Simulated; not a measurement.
Base system: SiC in the zinc blende structure (space group F-43m, No. 216).

```
SiC
1.0
    0.00000     2.17817     2.17817
    2.17817     0.00000     2.17817
    2.17817     2.17817     0.00000
C Si
1 1
Cartesian
  3.26725   3.26725   3.26725
  0.00000   0.00000   0.00000
```

Cartesian axes are those of the cell as printed.

The values are results of r2SCAN/PAW, no spin-orbit coupling, not measurements.

Free-standing slabs (2 atom(s) a layer) normal to [110] with 15 Å of vacuum; in-plane cell held at bulk.

One change was made to it. Results:

```
quantity                           base     after
-----------------------------  --------  --------
band gap                        1.71 eV   0.16 eV
shortest interatomic distance  188.6 pm  166.6 pm
```

Question: Which change produced these results?
A) 7 layers
B) 1 layer
C) 3 layers

Answer: B, 1 layer. For comparison, the shortest interatomic distance in the other runs: 7 layers gives 177.2 pm; 3 layers gives 177.5 pm.

No phonon test of stability was made. All final runs are without spin polarisation. Semilocal functionals such as r2SCAN tend to underestimate band gaps. The single layer consists of separate zigzag chains in which each atom has only two bonds, against four in the bulk, so its small gap isn't that of bulk SiC.
